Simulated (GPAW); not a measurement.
Short convergence ladders for a (111) slab of Pd (cut from a parent of space group no. 225; 3 atoms in the cell)

```
CELL_PARAMETERS angstrom
      2.75890     0.00000     0.00000
      1.37945     2.38928     0.00000
      0.00000     0.00000    18.50530
ATOMIC_POSITIONS crystal
  Pd 0.33333 0.33333 0.37827
  Pd 0.66667 0.66667 0.50000
  Pd 0.00000 0.00000 0.62173
```

Base method: PBE, GPAW PAW datasets PBE (gpaw-data 1.0.1) (plane waves; GPAW 25.7.0).

Base settings: mode = pw; ecut = 550 eV; xc = PBE; kpts = 6 6 1; mesh shift (steps) = 0 0 0; occupations.name = fermi-dirac; occupations.width = 0.1 eV; nbands = -11; symmetry.symmorphic = false; symmetry.tolerance = 0.0005.

The count of work is k-points × plane waves × bands × iterations; it is no time. Core times come from one kind of shared machine, to one figure; runs under 30 s give none.

**The vacuum**

The mesh stays at the base's, so the ladder's end is converged at best in this setting alone.

Only quantities that move along the ladder and can be compared are tabulated.

```tsv
vacuum between outermost atoms (Å)	free energy less the last step's (meV/atom)	largest difference of a force vector from the last step's (eV/Å)	count of work / last
3.0	-247.99	0.946	0.18
4.0	-44.80	0.242	0.22
5.0	-7.19	0.036	0.25
6.0	-1.18	0.003	0.26
7.0	-0.16	0.000	0.32
8.0	-0.01	0.009	0.38
10.0	0.02	0.010	0.38
12.0	0.01	0.007	0.50
14.0	0.01	0.001	0.48
17.0	0.00	0.003	0.59
20.0	0.00	0.004	0.67
25.0	0.00	0.000	0.86
30.0	0.00	0.000	1.0
```

Smallest vacuum between outermost atoms (Å) that holds the free energy within 5 meV/atom of the last step, with all finer ones: 6.0, at 0.26 of the last step's count of work; the step before is off by 7.2 meV/atom.

Smallest vacuum between outermost atoms (Å) that holds the forces within 0.02 eV/Å of the last step, with all finer ones: 6.0, at 0.26 of the last step's count of work; the step before is off by 0.036 eV/Å.

**The k-point mesh**

Only quantities that move along the ladder and can be compared are tabulated.

| kpts | free energy less the last step's (meV/atom) | largest difference of a force vector from the last step's (eV/Å) | count of work / last | core time / last (rough) |
|---|---|---|---|---|
| 3 3 1 | 437.85 | 0.886 | 0.026 | – |
| 4 4 1 | -95.47 | 0.233 | 0.052 | – |
| 5 5 1 | 49.70 | 0.030 | 0.048 | – |
| 6 6 1 | -2.78 | 0.068 | 0.055 | – |
| 7 7 1 | -10.13 | 0.041 | 0.067 | – |
| 9 9 1 | -4.35 | 0.027 | 0.12 | – |
| 10 10 1 | -3.43 | 0.002 | 0.15 | 0.1 |
| 12 12 1 | -2.61 | 0.004 | 0.17 | 0.2 |
| 14 14 1 | 1.90 | 0.002 | 0.22 | 0.1 |
| 16 16 1 | 0.35 | 0.003 | 0.26 | 0.2 |
| 19 19 1 | 0.36 | 0.001 | 0.37 | 0.3 |
| 22 22 1 | 0.17 | 0.003 | 0.46 | 0.4 |
| 26 26 1 | -0.06 | 0.006 | 0.61 | 0.5 |
| 30 30 1 | 0.00 | 0.003 | 0.80 | 0.5 |
| 35 35 1 | 0.00 | 0.000 | 1.0 | 1 |

Coarsest kpts that holds the forces within 0.02 eV/Å of the last step, with all finer ones: 10 10 1, at 0.15 of the last step's count of work and about 0.1 of the last step's time; the step before is off by 0.027 eV/Å.

Coarsest kpts that holds the free energy within 0.5 meV/atom of the last step, with all finer ones: 16 16 1, at 0.26 of the last step's count of work and about 0.2 of the last step's time; the step before is off by 1.9 meV/atom.

**The plane-wave cutoff**

The mesh stays at the base's, so the ladder's end is converged at best in this setting alone.

Only quantities that move along the ladder and can be compared are tabulated.

| ecut | free energy less the last step's (meV/atom) | largest difference of a force vector from the last step's (eV/Å) | count of work / last | core time / last (rough) |
|---|---|---|---|---|
| 275 eV | 373.07 | 0.007 | 0.12 | – |
| 330 eV | 171.56 | 0.011 | 0.16 | – |
| 385 eV | 58.11 | 0.002 | 0.23 | – |
| 470 eV | 6.98 | 0.001 | 0.28 | – |
| 550 eV | 0.89 | 0.002 | 0.34 | – |
| 660 eV | 0.25 | 0.003 | 0.49 | 0.5 |
| 825 eV | 0.14 | 0.002 | 0.69 | 0.7 |
| 1100 eV | 0.00 | 0.000 | 1.0 | 1 |

Coarsest ecut that holds the free energy within 5 meV/atom of the last step, with all finer ones: 550 eV, at 0.34 of the last step's count of work; the step before is off by 7.0 meV/atom.

On the base run: the starting cell has typed, rounded lattice constants, without a prior relaxation at this level. The slab is cut from that crystal, and its faces are unrelaxed. Its lattice was rescaled by up to half a per cent. Spin polarisation is off. Without a gap this mesh is coarse (it stands for a supercell whose shortest in-plane vector is 17 Å).
